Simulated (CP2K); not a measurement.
A self-consistent single point of a (001) slab of LaSF (cut from a parent of space group no. 129; 6 atoms in the cell) with CP2K.

Level of theory: CP2K with LDA (Pade form), GPW, DZVP-MOLOPT-SR-GTH basis, GTH-PADE potentials (GTH_POTENTIALS).

The change in words: vacuum of 6 angstrom (first run: 14 Å); SURFACE_DIPOLE_CORRECTION: default → T. Reference geometry:
```
CELL_PARAMETERS angstrom
      4.02843     0.00000     0.00000
      0.00000     4.02843     0.00000
      0.00000     0.00000    18.83191
ATOMIC_POSITIONS crystal
  La 0.00000 0.50000 0.41537
  La 0.50000 0.00000 0.58462
  S  0.50000 0.00000 0.37171
  S  0.00000 0.50000 0.62829
  F  0.50000 0.50000 0.50000
  F  0.00000 0.00000 0.50000
```

Reference input (self-consistent single point, DFT LDA (Pade form), GPW, DZVP-MOLOPT-SR-GTH basis, GTH-PADE potentials (GTH_POTENTIALS)): CUTOFF = 550 Ry; REL_CUTOFF = 40 Ry; SMEAR/METHOD = FERMI_DIRAC; ELECTRONIC_TEMPERATURE = 580.23 K; KPOINTS/SCHEME = MONKHORST-PACK 3 3 1; XC_FUNCTIONAL = PADE; La/BASIS_SET = DZVP-MOLOPT-SR-GTH; La/POTENTIAL = GTH-PADE-q11; S/BASIS_SET = DZVP-MOLOPT-SR-GTH; S/POTENTIAL = GTH-PADE-q6; F/BASIS_SET = DZVP-MOLOPT-SR-GTH; F/POTENTIAL = GTH-PADE-q7. This run's input differs from it in these lines:

```diff
@@ -12,2 +12,4 @@
     POTENTIAL_FILE_NAME GTH_POTENTIALS
+    SURFACE_DIPOLE_CORRECTION T
+    SURF_DIP_DIR Z
     &QS
@@ -64,3 +66,3 @@
     &CELL
-      ABC 4.02842700 4.02842700 18.83190700
+      ABC 4.02842700 4.02842700 10.83189100
       ALPHA_BETA_GAMMA 90.00000000 90.00000000 90.00000000
@@ -70,8 +72,8 @@
       SCALED
-      La       0.00000000     0.50000000     0.41537500
-      La       0.50000000     0.00000000     0.58462500
-      S        0.50000000     0.00000000     0.37171000
-      S        0.00000000     0.50000000     0.62829000
-      F        0.50000000     0.50000000     0.49999800
-      F        0.00000000     0.00000000     0.49999800
+      La       0.00000000     0.50000000     0.35287400
+      La       0.50000000     0.00000000     0.64712600
+      S        0.50000000     0.00000000     0.27696000
+      S        0.00000000     0.50000000     0.72304000
+      F        0.50000000     0.50000000     0.49999700
+      F        0.00000000     0.00000000     0.49999700
     &END COORD
```

Output, abridged:

```
 SCF WAVEFUNCTION OPTIMIZATION

  Step     Update method      Time    Convergence         Total energy    Change

 *******************************************************************************
 *   ___                                                                       *
 *  /   \                                                                      *
 * [ABORT]                                                                     *
 *  \___/       Dipole correction needs more vacuum space above the surface    *
 *    |                                                                        *
   [... lines left out ...]
 * / \                                                    surface_dipole.F:207 *
 *******************************************************************************

 ===== Routine Calling Stack =====

            9 calc_dipsurf_potential
            8 qs_ks_build_kohn_sham_matrix
            7 rebuild_ks_matrix
            6 qs_ks_update_qs_env
            5 scf_env_do_scf_inner_loop
            4 scf_env_do_scf
            3 qs_energies
            2 qs_forces
            1 CP2K
Abort(1) on node 0 (rank 0 in comm 0): application called MPI_Abort(MPI_COMM_WORLD, 1) - process 0
```

The program stopped with an error. 

The starting cell comes from a database of computed structures (which also holds hypothetical and non-ambient phases and stackings), without a prior relaxation at this level. The slab is cut from that crystal, and its faces are unrelaxed. Its lattice was rescaled by up to half a per cent. Values carry the incompleteness of an atom-centred basis.
